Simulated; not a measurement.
Band offset of GaP/Ga0.75In0.25P (001) on GaP by the potential line-up, from a (001) superlattice of 6 double layers of GaP and 6 of Ga0.75In0.25P (both in the zinc blende type), in-plane lattice that of GaP; the cell holds Ga42P48In6 (the alloy is one fixed pattern in a 16-atom cell, repeated, and so ordered). Offsets are the edge of Ga0.75In0.25P less that of GaP.

Levels used, each named beside its values: PBE (plane waves to 420 eV, PAW); HSE06 (plane waves to 420 eV, PAW). Geometries and values that name no level are of the first. Spin–orbit coupling is left out; PBE gaps are too small against experiment. Its k-point mesh 3×3×1, Fermi–Dirac width 0.01 eV. HSE06 ran on meshes of its own (5×5×4, 2×2×3); its edges and gaps are taken over the mesh and over extra points off it, mostly where PBE has its edges.

```csv
quantity (eV),GaP,Ga0.75In0.25P
valence edge over the bulk's mean potential (HSE06),2.932,3.249
conduction edge over the same (HSE06),5.257,5.305
```

In the superlattice the mean electrostatic potential energy in Ga0.75In0.25P lies -0.164 eV against that in GaP (PBE).

Problem. Work out the offsets and the type of alignment.

Solution. Valence: 3.249 − (2.932) + (-0.164) = +0.153 eV. Conduction: 5.305 − (5.257) + (-0.164) = -0.116 eV. The junction is type I (straddling).
